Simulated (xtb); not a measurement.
xtb 6.7.1, GFN2-xTB: Ba(acac)(amdMe)(dme), 46 atoms. The geometry is a generated start, not checked to be a minimum at this level.

```json
{
 "method": "GFN2-xTB",
 "--acc": "1 (default)",
 "--etemp (K)": "300 (default)",
 "detailed input (--input)": "none: ANC optimiser, Lindh (1995) Hessian, microcycle=20, maxdispl=1.0, hlow=0.01 (default)",
 "basis_functions": "112",
 "valence_electrons": "114"
}
```

The structure is relaxed from this start with --opt LEVEL for the levels crude, sloppy, loose, lax, normal, tight, vtight, extreme, once each. Up to the end of the extreme run atoms move by at most 2.8 Å along an axis.

Which level is enough to come within 5 meV of the tightest end point?

tight: 185 cycles against 460, ending 3.6 meV above.

```tsv
level	cycles	energy above the extreme run (meV)	gradient norm (eV/Å)
crude	1	190	0.13
sloppy	1	190	0.13
loose	1	190	0.13
lax	2	190	0.056
normal	152	6.8	0.012
tight	185	3.6	0.0086
vtight	221	1.9	0.0070
extreme	460	—	0.0052
```
